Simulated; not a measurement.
The parent structure is TiB2 (space group P6/mmm, No. 191; a = 3.0174 Å, c = 3.1851 Å). Axes: x lies along a and z along c of the hexagonal cell.

Computed with an electronic-structure code, PBEsol, PAW, cutoff 420 eV, no SOC.

The change: the cell is scaled by 1.0250 in all directions; the atoms relax in the strained cell.

Q: Predict the stress tensor and what it implies for the stiffness.

A: Stress of the strained cell less that of the base (GPa, compression positive):
```
  -18.4     0.0     0.0
    0.0   -18.4     0.0
    0.0     0.0   -14.8
```

Then B = −ΔP/(ΔV/V₀) with ΔV/V₀ = 0.0769 gives secant stiffness values (nonlinear terms included at this strain): B (at held cell shape, above the free-shape value) ≈ 224 GPa.

As a check, the harmonic strain energy −½ V₀ Δσ:ε is 34 meV/atom; the computed energy rise is 37 meV/atom.

The mesh was chosen for an insulator and is coarse for the gapless case. Whether these cells are dynamically stable was not tested. The final runs are not spin-polarised.
